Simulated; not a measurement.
The reference is NaI in the rock salt structure (space group Fm-3m, No. 225; a = 6.528 Å). Axes: x, y, z lie along the cube axes.

The values are results of PBE (plane waves to 420 eV, PAW, no SOC), not measurements.

Strains are applied to the cell and any free atomic positions relax.

One change was made to it. Results:

The energy increases by 0.9 meV/atom; the valence-band top at Γ (three highest levels, from the VBM) becomes 0.00, -0.08, -0.14 eV (base: 0.00, 0.00, 0.00 eV); the band gap decreases by 0.08 eV (3.58 eV → 3.50 eV).

**Question.** Which change produced these results?
A. tensor shear ε_xy = +1.71 %
B. tensor shear ε_xy = +0.29 %
C. tensor shear ε_xy = +0.86 %

**Answer.** A, tensor shear ε_xy = +1.71 %. For comparison, the band gap in the other runs: tensor shear ε_xy = +0.86 % gives 3.54 eV; tensor shear ε_xy = +0.29 % gives 3.57 eV.

Spin-orbit coupling, missing from the scalar runs, can matter with I. No phonon test of stability was made.

The program is a quantum-chemistry and plane-wave code.
